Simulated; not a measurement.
# BaTe: pressure series

Base system: BaTe in the rock salt structure (space group Fm-3m, No. 225; a = 7.064 Å).

Cell and atoms are relaxed at each pressure.

Method: PBE (plane waves to 420 eV, PAW, scalar-relativistic without spin-orbit coupling).

Notes on the quantities. hole mass: degenerate bands, along [100].

| case | hole mass | volume per atom | width of the top valence band |
|---|---|---|---|
| base | 0.16, 1.3, 1.3 mₑ (at Γ) | 44.07 Å³ | 1.02 eV |
| pressure −2 GPa | 0.18, 1.4, 1.4 mₑ (at Γ) | ___ | 0.88 eV |
| pressure −1 GPa | 0.17, 1.4, 1.4 mₑ (at Γ) | 45.76 Å³ | ___ |
| pressure 0.3 GPa | 0.16, 1.3, 1.3 mₑ (at Γ) | 43.64 Å³ | 1.03 eV |
| pressure 0.7 GPa | 0.16, 1.3, 1.3 mₑ (at Γ) | 43.06 Å³ | 1.06 eV |
| pressure 1.5 GPa | 0.16, 1.3, 1.3 mₑ (at Γ) | 42.04 Å³ | 1.10 eV |
| pressure 3 GPa | 0.15, 1.2, 1.2 mₑ (at Γ) | ___ | 1.18 eV |
| pressure 5 GPa | 0.15, 1.2, 1.2 mₑ (at Γ) | 38.65 Å³ | 1.27 eV |
| pressure 7.5 GPa | 0.14, 1.1, 1.1 mₑ (at Γ) | 36.89 Å³ | 1.38 eV |
| pressure 10 GPa | 0.13, 1.1, 1.1 mₑ (at Γ) | 35.46 Å³ | 1.48 eV |

### Question
Some entries are withheld; estimate them.

### Answer

- pressure −2 GPa, volume per atom: 47.93 Å³
- pressure −1 GPa, width of the top valence band: 0.95 eV
- pressure 3 GPa, volume per atom: 40.41 Å³

With Te present, leaving out spin-orbit coupling can change the band edges. The levels and masses belong to the bands next to the band gap. Load acts through the strain it causes; cell and atoms are relaxed under it. Masses are band curvatures over ±0.01 Å⁻¹ around the edge. Stability against distortions was not tested. Competing high-pressure phases were not computed.

The program is a code for electronic structure.
